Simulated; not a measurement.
**Carrier properties of puckered monolayer As (black-phosphorus type)**

Consider the following.

```
CELL_PARAMETERS angstrom
      4.67456     0.00000     0.00000
      0.00000     3.60473     0.00000
      0.00000     0.00000    18.28068
ATOMIC_POSITIONS crystal
  As 0.56723 0.00000 0.56587
  As 0.93277 0.50000 0.56587
  As 0.43277 0.00000 0.43413
  As 0.06723 0.50000 0.43413
```

Method: PBE, rigid bands (plane waves, PAW, scalar-relativistic). Condition of this run: biaxial strain -2 %. Cell: cell and atoms relaxed with PBE, then strained in the plane with the fractional coordinates held; the cell above is the strained one.

| Item | Result |
|---|---|
| band gap | 0.52 eV |
| electron conductivity mass (300 K, dilute) | 0.21 (x), 1.21 (y) mₑ |
| effective density of states N_c (300 K) | 5.3e12 cm⁻² |
| Seebeck coefficient, n-type 1.8e12 cm⁻², 300 K | -261 μV/K |

Rigid bands; masses and Seebeck coefficients take one relaxation time τ for all states and one kind of carrier; polarons and phonon drag are left out. Spin-orbit coupling is left out.
